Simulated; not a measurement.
**How far to go with the plane-wave cutoff: GaP (R3m, 2 atoms in the cell)**

```
GaP
1.0
    0.00000     2.73318     2.73318
    2.73318     0.00000     2.73318
    2.73318     2.73318     0.00000
Ga P
1 1
Direct
  0.00528   0.00528   0.00528
  0.25000   0.25000   0.25000
```

Computed with PBE (plane waves, PAW).

Base settings: basis.ecutwfc = 420 eV; kpoints.mp_grid.grid = 8 8 8; hamiltonian.xc = pbe; hamiltonian.pseudopotentials = {kind: paw} (the program's default PAW files); scf.occupations.method = fermi_dirac; scf.occupations.width = 0.02 eV.

The second cell is the first with its lattice scaled by 0.98.

The mesh stays at the base's, so the ladder's end is converged at best in this setting alone.

The first pressure column holds the program's estimate of the finite-basis (Pulay) stress, which hides part of the cutoff error; the other is without it.

Only quantities that move along the ladder and can be compared are tabulated.

The count of work is k-points × plane waves × bands × iterations; it is no time. 

The starting cell has typed, rounded lattice constants, without a prior relaxation at this level. Its lattice was rescaled by up to half a per cent. One atom was moved a little off its site on purpose.

```tsv
basis.ecutwfc	free energy less the last step's (meV/atom)	energy of the compressed cell less the first (meV/atom)	pressure (GPa)	pressure without the Pulay estimate (GPa)	largest difference of a force vector from the last step's (eV/Å)	count of work / last
145 eV	22325.68	-113.03	-9.31	-484.89	0.127	0.076
170 eV	11015.60	-83.63	3.96	-282.88	0.095	0.081
190 eV	6010.11	81.07	1.64	-183.56	0.032	0.12
210 eV	3125.62	62.21	2.34	-114.48	0.042	0.11
230 eV	1536.78	44.92	2.03	-66.59	0.022	0.13
250 eV	717.63	30.11	2.52	-35.64	0.014	0.13
295 eV	99.90	35.28	1.81	-5.23	0.001	0.15
335 eV	15.53	35.02	1.87	0.63	0.002	0.18
380 eV	2.67	34.78	1.86	1.71	0.001	0.24
420 eV	1.15	34.69	1.84	1.80	0.000	0.28
460 eV	0.60	34.66	1.84	1.82	0.000	0.32
505 eV	0.24	34.67	1.84	1.83	0.000	0.36
565 eV	0.09	34.66	1.84	1.84	0.000	0.42
630 eV	0.06	34.66	1.84	1.84	0.000	0.49
735 eV	0.04	34.66	1.84	1.84	0.000	0.62
840 eV	0.02	34.66	1.84	1.84	0.000	0.75
1010 eV	0.00	34.66	1.84	1.84	0.000	1.0
```

Coarsest basis.ecutwfc that holds the forces within 0.005 eV/Å of the last step, with all finer ones: 295 eV, at 0.15 of the last step's count of work; the step before is off by 0.014 eV/Å.

Coarsest basis.ecutwfc that holds the pressure within 0.1 GPa of the last step, with all finer ones: 295 eV, at 0.15 of the last step's count of work; the step before is off by 0.67 GPa.

Coarsest basis.ecutwfc that holds the pressure without the Pulay estimate within 0.2 GPa of the last step, with all finer ones: 380 eV, at 0.24 of the last step's count of work; the step before is off by 1.2 GPa.

The energy difference between the two cells stays within 1 meV/atom of the last step's from 295 eV on, the total only from 460 eV on: much of the error is common to both cells and cancels.

At the lowest cutoff the pressure without the Pulay estimate lies 487 GPa under the last step's, the usual sign of Pulay stress in an incomplete plane-wave basis.

Keys are those of the program.
